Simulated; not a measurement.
Starting geometry of a relaxation of a model of amorphous In$_{24}$O$_{37}$Ag$_{2}$, as a machine-learned potential (CHGNet) left it. It is a model cell: composition and starting density were chosen by hand, and all elements were melted together.

```
CELL_PARAMETERS angstrom
      9.64878     0.00000     0.00000
      0.00000     9.64878     0.00000
      0.00000     0.00000     9.64878
ATOMIC_POSITIONS crystal
  In 0.31414 0.96636 0.17258
  In 0.98002 0.85326 0.18874
  In 0.53717 0.49838 0.91704
  In 0.76577 0.13464 0.21826
  In 0.74246 0.53627 0.20024
  In 0.31942 0.24158 0.49541
  In 0.84648 0.34136 0.93802
  In 0.83993 0.72546 0.47926
  In 0.00534 0.08443 0.46069
  In 0.94219 0.68882 0.85317
  In 0.34522 0.63283 0.19522
  In 0.33429 0.54880 0.63511
  In 0.51203 0.10810 0.95133
  In 0.06397 0.51802 0.36512
  In 0.59674 0.79018 0.69173
  In 0.05989 0.02448 0.85258
  In 0.70793 0.11182 0.62867
  In 0.21316 0.83954 0.53741
  In 0.63711 0.42633 0.53913
  In 0.29807 0.79329 0.89397
  In 0.21323 0.37504 0.89306
  In 0.97781 0.35499 0.63838
  In 0.09381 0.26257 0.18816
  In 0.58039 0.85716 0.32304
  O  0.76507 0.90603 0.22211
  O  0.75270 0.55150 0.97124
  O  0.45026 0.77982 0.05634
  O  0.29142 0.01653 0.94341
  O  0.71357 0.18238 0.01096
  O  0.94808 0.11552 0.68267
  O  0.27673 0.16413 0.26659
  O  0.00790 0.47984 0.84073
  O  0.92455 0.87743 0.96887
  O  0.16347 0.62816 0.52273
  O  0.52423 0.04544 0.18193
  O  0.65288 0.64122 0.37873
  O  0.55655 0.55707 0.70209
  O  0.92338 0.65046 0.26161
  O  0.11505 0.82414 0.76730
  O  0.80479 0.72493 0.69537
  O  0.87772 0.35478 0.16913
  O  0.06245 0.22486 0.96076
  O  0.42338 0.30559 0.92419
  O  0.18845 0.47311 0.18330
  O  0.31917 0.56868 0.87416
  O  0.76701 0.32619 0.72297
  O  0.52350 0.50699 0.14185
  O  0.80126 0.17005 0.43326
  O  0.21143 0.35409 0.67551
  O  0.08745 0.30541 0.42765
  O  0.41205 0.44861 0.45396
  O  0.67190 0.90252 0.51704
  O  0.60682 0.99307 0.79109
  O  0.99391 0.07397 0.22855
  O  0.36456 0.81175 0.34445
  O  0.00807 0.86247 0.43194
  O  0.86717 0.49292 0.50109
  O  0.21328 0.05490 0.54371
  O  0.38052 0.78061 0.67609
  O  0.53467 0.22803 0.56007
  O  0.18218 0.79195 0.11556
  Ag 0.44838 0.30462 0.21031
  Ag 0.67774 0.84437 0.00213
```

All values below come from PBE, scalar-relativistic without spin-orbit coupling (plane waves to 420 eV, PAW). Sampling: the zone centre alone; Fermi-Dirac width 0.02 eV; no spin polarisation. The cell may change its shape at fixed volume.

Cut-offs for bonds: In-In 3.12 Å, In-O 2.74 Å, In-Ag 3.16 Å, O-O 1.58 Å, O-Ag 2.53 Å, Ag-Ag 3.19 Å. Two cations that share two anions don't count as bonded, nor two that share one unless they lie closer than In-In 3.04 Å, In-Ag 3.07 Å, Ag-Ag 3.10 Å.

Question: What does the relaxation do?

Answer: The energy falls by 59 meV/atom in 35 steps, and the largest force component goes from 0.78 to 0.029 eV/Å. The run converged. Stress components of up to 0.8 GPa stay. Mean coordination at one set of cut-offs (metal atoms count anions alone where O, N, F or Cl are present): In 5.58 to 5.58, O 3.76 to 3.81, Ag 2.50 to 3.50.

Question: Which 6 atoms move most, and how (Å, apart from the cell's own change and a common shift)?

Answer: 
| atom | dx | dy | dz |
|---|---|---|---|
| O27 | 0.71 | -0.11 | -1.25 |
| O60 | -0.24 | -0.55 | 1.10 |
| O25 | -0.16 | -0.95 | -0.49 |
| O48 | -0.83 | 0.65 | 0.09 |
| O34 | 0.37 | -0.24 | -0.75 |
| O47 | -0.33 | 0.72 | 0.09 |
